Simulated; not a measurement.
```yaml
crystal:
  lattice:
    - [-0.01831, 2.51863, 2.51863]
    - [2.51863, -0.01831, 2.51863]
    - [2.51863, 2.51863, -0.01831]
  atoms:
    - { symbol: Sn, position: [0.99950, 0.99950, 0.99950] }
    - { symbol: C, position: [0.25050, 0.25050, 0.25050] }
```

Calculation: PBE with spin-orbit coupling, rigid bands (plane waves, PAW). Condition of this run: biaxial stress in (111) of -2.5 GPa (compression positive) (the target of the relaxation). Cell: cell and atoms relaxed with PBEsol, then loaded as said.

Predict the hole conductivity mass along the Cartesian x axis (n e² τ/σ_xx) at 300 K.

0.51 mₑ, and the same along y and z. These axes hide a strong anisotropy: the holes conduct better, with a lower mass, along [111] than within the (111) plane.

Predict the electron conductivity mass (n e² τ/σ) at 300 K, by direction if it differs.

0.087 mₑ.

And the band gap?

0.68 eV at this level; semilocal functionals usually fall short of the measured gap.

Rigid bands, one relaxation time for all states, no polarons. Geometry: cell and atoms relaxed with PBEsol.

Computed structure with no diffraction record at hand here (it may be known, metastable or hypothetical): SnC under load (space group R3m).
